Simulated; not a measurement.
# MgS under a change: uniaxial strain ε_zz = −2.00 %

Consider MgS in the rock salt structure (space group Fm-3m, No. 225; a = 5.1292 Å). Axes: x, y, z lie along the cube axes.

Modification: the cell is compressed by 2.00 % along z with no lateral relaxation, atoms relaxed at fixed cell.

Calculations: LDA (PAW; 420 eV plane waves; spin-orbit coupling left out). Γ-centred 11×11×11 mesh, Fermi–Dirac width 0.05 eV.

The volume per atom decreases by 0.34 Å³ to 16.53 Å³ and the space group becomes I4/mmm (No. 139) (base: Fm-3m (No. 225)). The shortest interatomic distance shrinks by 0.0513 Å, from 2.565 Å to 2.513 Å and the energy rises by 3.7 meV/atom. The pressure (mean of the normal stresses, compression positive) goes from zero to 18.2 kbar and the band gap drops by 0.06 eV, from 2.65 eV to 2.59 eV. The gap character comes out as indirect, Γ → M and the smallest direct gap goes up by 0.137 eV (3.83 eV → 3.96 eV). The electron mass goes from 0.53 mₑ along k, 0.28 mₑ across (at X) to 0.51 mₑ along k, 0.29 mₑ across (at M, which is the cubic cell's X point along z) and the valence-band top at Γ (three highest levels, from the VBM) becomes 0.00, 0.00, -0.09 eV (base: 0.00, 0.00, 0.00 eV). The stress (xx, yy, zz, yz, xz, xy; compression positive) comes out as (0.89, 0.89, 3.69, 0.00, 0.00, 0.00) GPa.

Final structure:

```
MgS
1.0
    0.00000     2.56462     2.51332
    2.56462     0.00000     2.51332
    2.56462     2.56462     0.00000
Mg S
1 1
Direct
  0.00000   0.00000   0.00000
  0.50000   0.50000   0.50000
```

Cost of the whole job for the changed cell (relaxation, final SCF and bands): roughly 6 core-seconds.

Masses are band curvatures over ±0.01 Å⁻¹ around the edge. Along k means along the line from Γ to the band edge. Whether these cells are dynamically stable was not tested. Labels are those of the standard path for the cell's own space group.
